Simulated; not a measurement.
# Al2O3 with two functionals, B on a Al site

Base system: a 20-atom supercell of Al$_{2}$O$_{3}$ in the corundum structure (space group R-3c, No. 167; a = 4.808 Å, c = 13.122 Å (hexagonal axes)) at its relaxed geometry.

(Cell as relaxed with PBE.)

Levels (PAW, earlier PAW set): PBE (420 eV, no spin-orbit coupling); PBEsol (420 eV, spin-orbit coupling left out).

Each level relaxes its own structure.

Perturbation: a neutral B on a Al site, atoms relaxed at fixed cell, starting from a slightly rattled geometry.

| quantity | PBE | PBEsol |
|---|---|---|
| shift of the gap caused by the change | -0.84 eV | (withheld) |
| gap of the supercell with B in place | 5.02 eV | (withheld) |
| largest displacement of a host atom from its site in the perfect cell | 0.30 Å | (withheld) |

What does PBEsol give?


- shift of the gap caused by the change, PBEsol: -0.87 eV
- gap of the supercell with B in place, PBEsol: 5.17 eV
- largest displacement of a host atom from its site in the perfect cell, PBEsol: 0.28 Å

PBE's shift of the gap caused by the change lies 0.03 eV above PBEsol's; PBE's gap of the supercell lies 0.15 eV below PBEsol's. Neither level is exact; PBEsol is the comparison here, not a measurement.

The cell is small, so the values are those of an ordered compound at a high defect concentration; dilute-limit values will differ. Seeded moments were not kept for B on a Al site. At both levels B itself moves well off the centre of the site, further than any host atom moves.
